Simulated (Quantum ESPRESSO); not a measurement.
Quantum ESPRESSO run on LaPd3 (P1, 4 atoms in the cell): self-consistent single point.

Level of theory: PBEsol, GBRV 1.5 ultrasoft (PBESOL) pseudopotentials (plane waves; Quantum ESPRESSO).

The change in words: lattice scaled by 1.03; ecutwfc: 40 Ry → 24 Ry; ecutrho: 320 Ry → 192 Ry. Reference geometry:
```xyz
4
Lattice="4.2027 0.0000 0.0000 0.0000 4.2027 0.0000 0.0000 0.0000 4.2027" Properties=species:S:1:pos:R:3 pbc="T T T"
La    -0.0341    -0.0081     0.0271
Pd     2.1111     0.0049     2.0866
Pd     0.0158     2.1033     2.1098
Pd     2.1099     2.1026    -0.0208
```

Reference input (self-consistent single point, DFT, PBEsol, plane waves, GBRV 1.5 ultrasoft (PBESOL) pseudopotentials): ecutwfc = 40 Ry; ecutrho = 320 Ry; occupations = smearing; smearing = marzari-vanderbilt; degauss = 0.0073499 Ry; potentials = {La: la_pbesol_v1.uspp.F.UPF, Pd: pd_pbesol_v1.4.uspp.F.UPF}; K_POINTS = automatic 5 5 5 0 0 0; conv_thr = 1e-09 Ry; mixing_beta = 0.7. This run's input differs from it in these lines:

```diff
@@ -12,4 +12,4 @@
     ntyp = 2
-    ecutwfc = 40
-    ecutrho = 320
+    ecutwfc = 24
+    ecutrho = 192
     occupations = 'smearing'
@@ -33,5 +33,5 @@
 CELL_PARAMETERS {angstrom}
-   4.2026600000     0.0000000000     0.0000000000
-   0.0000000000     4.2026600000     0.0000000000
-   0.0000000000     0.0000000000     4.2026600000
+   4.3287400000     0.0000000000     0.0000000000
+   0.0000000000     4.3287400000     0.0000000000
+   0.0000000000     0.0000000000     4.3287400000
```

Log, with long lists cut:

```
     Self-consistent Calculation

     iteration #  1     ecut=    24.00 Ry     beta= 0.70

     negative rho (up, down):  2.412E-01 0.000E+00

     total energy              =    -653.05306742 Ry
     estimated scf accuracy    <      54.08488983 Ry

     iteration #  2     ecut=    24.00 Ry     beta= 0.70

     negative rho (up, down):  2.547E-01 0.000E+00

     total energy              =    -695.82085840 Ry
     estimated scf accuracy    <     123.44538604 Ry

     iteration #  3     ecut=    24.00 Ry     beta= 0.70

     negative rho (up, down):  2.588E-01 0.000E+00

     total energy              =    -698.89319348 Ry
     estimated scf accuracy    <      18.51479104 Ry

   [... 16 blocks of this kind left out ...]

     iteration # 20     ecut=    24.00 Ry     beta= 0.70

     negative rho (up, down):  3.162E-01 0.000E+00

     total energy              =    -697.40125755 Ry
     estimated scf accuracy    <          1.1E-09 Ry

     iteration # 21     ecut=    24.00 Ry     beta= 0.70

     negative rho (up, down):  3.162E-01 0.000E+00
     End of self-consistent calculation

     the Fermi energy is    14.5601 ev

!    total energy              =    -697.40125755 Ry
     estimated scf accuracy    <          4.1E-10 Ry
     smearing contrib. (-TS)   =       0.00019754 Ry
     internal energy E=F+TS    =    -697.40145508 Ry

     convergence has been achieved in  21 iterations

     negative rho (up, down):  3.162E-01 0.000E+00

     Forces acting on atoms (cartesian axes, Ry/au):

     atom    1 type  1   force =     0.00695870    0.00157397   -0.00493196
     atom    2 type  2   force =    -0.00321433   -0.00026410    0.00349302
     atom    3 type  2   force =    -0.00068599   -0.00071279    0.00013211
     atom    4 type  2   force =    -0.00305838   -0.00059708    0.00130683

     Total force =     0.010500     Total SCF correction =     0.000013

     negative rho (up, down):  3.162E-01 0.000E+00
          total   stress  (Ry/bohr**3)                   (kbar)     P=    -1504.60
  -0.01022731   0.00000002  -0.00000037        -1504.49        0.00       -0.05
   0.00000002  -0.01022932   0.00000012            0.00    -1504.78        0.02
  -0.00000037   0.00000012  -0.01022751           -0.05        0.02    -1504.52

   JOB DONE.
```

The run converged in 21 iterations. Against the reference run the free energy rises by 3.19 eV/atom, the pressure goes from -4.08 to -150.5 GPa and the largest force goes from 0.291 to 0.223 eV/Å. Most of the rise in energy and of the negative pressure is an artefact of the 24 Ry cutoff, which is far too low for these pseudopotentials; the 3% stretch alone would change both far less. The full log also holds: “c_bands:  2 eigenvalues not converged”.

The starting cell comes from a database of computed structures (which also holds hypothetical and non-ambient phases and stackings), without a prior relaxation at this level. Its atoms were displaced at random from the sites of space group no. 221. For this run, on top of that: lattice scaled by 1.03. Spin polarisation is off.

Cost on one core of a shared machine: roughly 2 min.
